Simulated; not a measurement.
Defect migration in Li2S (Fm-3m): interstitial Li, charge state +1. Calculation: PBE, PAW (plane waves to 420 eV).

Cell of 96 host sites held at the relaxed PBE lattice; the Γ point alone; Fermi-Dirac width 0.01 eV, spin-restricted; finite-size errors left in. Static, classical nuclei. The charge state is imposed; whether it is stable for some Fermi level was not computed. Sites that were not tried may lie lower.

Barriers: single points on a 2×2×2 k-point mesh shifted by half a step at the bands' geometries.

The step: several atoms move together, Li the farthest; the atom moves 2.42 Å along (-0.23, 0.26, 0.23) of the unit cell; the moving atom starts with neighbours 8 Li at 2.61; 4 S at 2.76, 2 S at 2.76 Å and ends with Li at 2.60, 3 Li at 2.78, 2 Li at 3.02, Li at 3.02; S at 2.36, 3 S at 2.47 Å.

**Question.** Estimate the migration barrier of this step that PBE, PAW returns for this input.

**Answer.** 0.48 eV, the same both ways. At the saddle the moving atom has neighbours 2 Li at 2.47, Li at 2.57, Li at 2.64, Li at 2.95, 2 Li at 3.01; S at 2.36, 2 S at 2.41 Å. The saddle point's order was not checked, and it lies on a symmetry element of the cell, where a band can be held.
